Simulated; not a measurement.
A structure of (MgS)7/(MgSe)7 zinc blende (110) superlattice on Ge (MgS and MgSe held in this type, which need not be the stable form) (the substrate's cell is 0.3 % off cubic on its mesh, so the two in-plane strains differ) off equilibrium:

```xyz
28
Lattice="4.0776 0.0000 0.0000 0.0000 5.7506 0.0000 0.0000 0.0000 29.3017" Properties=species:S:1:pos:R:3 pbc="T T T"
Mg     0.0000     0.0000     0.0000
S      2.0388     1.4377     0.0000
Mg     2.0388     2.8753     2.0027
S      0.0000     4.3130     2.0027
Mg     0.0000     0.0000     4.0054
S      2.0388     1.4377     4.0054
Mg     2.0388     2.8753     6.0082
S      0.0000     4.3130     6.0082
Mg     0.0000     0.0000     8.0109
S      2.0388     1.4377     8.0109
Mg     2.0388     2.8753    10.0136
S      0.0000     4.3130    10.0136
Mg     0.0000     0.0000    12.0163
S      2.0388     1.4377    12.0163
Mg     2.0388     2.8753    14.1093
Se     0.0000     4.3130    14.1093
Mg     0.0000     0.0000    16.2925
Se     2.0388     1.4377    16.2925
Mg     2.0388     2.8753    18.4758
Se     0.0000     4.3130    18.4758
Mg     0.0000     0.0000    20.6590
Se     2.0388     1.4377    20.6590
Mg     2.0388     2.8753    22.8422
Se     0.0000     4.3130    22.8422
Mg     0.0000     0.0000    25.0255
Se     2.0388     1.4377    25.0255
Mg     2.0388     2.8753    27.2087
Se     0.0000     4.3130    27.2087
```

Method: PBE (plane waves to 420 eV, PAW). Scalar-relativistic, without spin–orbit coupling. Its k-point mesh 6×4×1, Fermi–Dirac width 0.01 eV.

### Question
What forces act on the atoms (eV/Å, in the order given), and what is the pressure?

### Answer
| atom | Fx | Fy | Fz |
|---|---|---|---|
| Mg1 | 0.000 | 0.328 | 0.259 |
| S2 | 0.000 | -0.002 | -0.262 |
| Mg3 | 0.000 | 0.088 | -0.023 |
| S4 | 0.000 | -0.098 | -0.013 |
| Mg5 | 0.000 | 0.095 | -0.001 |
| S6 | 0.000 | -0.091 | 0.001 |
| Mg7 | 0.000 | 0.090 | 0.000 |
| S8 | 0.000 | -0.091 | 0.000 |
| Mg9 | 0.000 | 0.095 | 0.001 |
| S10 | 0.000 | -0.091 | -0.001 |
| Mg11 | 0.000 | 0.088 | 0.023 |
| S12 | 0.000 | -0.098 | 0.013 |
| Mg13 | 0.000 | 0.328 | -0.259 |
| S14 | 0.000 | -0.002 | 0.262 |
| Mg15 | 0.000 | -0.662 | -0.238 |
| Se16 | 0.000 | 0.337 | 0.284 |
| Mg17 | 0.000 | -0.456 | 0.012 |
| Se18 | 0.000 | 0.463 | 0.007 |
| Mg19 | 0.000 | -0.458 | 0.000 |
| Se20 | 0.000 | 0.456 | 0.000 |
| Mg21 | 0.000 | -0.454 | 0.000 |
| Se22 | 0.000 | 0.455 | 0.000 |
| Mg23 | 0.000 | -0.458 | 0.000 |
| Se24 | 0.000 | 0.456 | 0.000 |
| Mg25 | 0.000 | -0.456 | -0.012 |
| Se26 | 0.000 | 0.463 | -0.007 |
| Mg27 | 0.000 | -0.662 | 0.238 |
| Se28 | 0.000 | 0.337 | -0.284 |

Pressure: 1.06 GPa.
